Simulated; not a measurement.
Band structure of Fe (Fm-3m, 1 atom in the cell).

```
CELL_PARAMETERS angstrom
      0.00000     1.81133     1.81133
      1.81133     0.00000     1.81133
      1.81133     1.81133     0.00000
ATOMIC_POSITIONS crystal
  Fe 0.00000 0.00000 0.00000
```
Moments meant for the start (each program seeds them in its own way; μB, in the order of the atoms Fe): 4.0.

Method of the run: LDA (PW92), default PAW files made with PBE (plane waves).

Settings: basis.ecutwfc = 30.9 Ry; kpoints.mp_grid.grid = 11 11 11; hamiltonian.xc = lda; hamiltonian.pseudopotentials = {kind: paw} (the program's default PAW files); magnetization.spin_polarized = true; scf.occupations.method = cold; scf.occupations.width = 0.0037 Ry; kpoints.band_path.npoints = 6.

The starting cell comes from a database of published, mostly measured structures (it also holds non-ambient and calculated ones), without a prior relaxation at this level. With one magnetic atom in the cell only a parallel order is possible.

Levels in eV from the Fermi level, bands 6 to 13 of the first spin channel:
```
point      6      7      8      9     10     11     12     13
-----  -----  -----  -----  -----  -----  -----  -----  -----
Γ      -2.30  -2.30  -2.30  -1.21  -1.21  21.25  25.57  25.57
X      -4.28  -0.39  -0.02  -0.02   2.41   9.39  14.00  14.00
W      -3.00  -3.00  -1.29  -0.01   7.74   7.74   9.86  10.96
K      -3.74  -1.92  -1.03  -0.32   5.84   7.30   9.97  16.31
L      -2.43  -2.43  -0.28  -0.28  -0.21   6.15  20.02  23.35
U      -3.74  -1.92  -1.03  -0.32   5.84   7.30   9.97  16.31
```

Bands cross the Fermi level along this path, so the cell is metallic at this level.

The net moment of the cell came out as 2.58 μB.

Keys are those of the program.
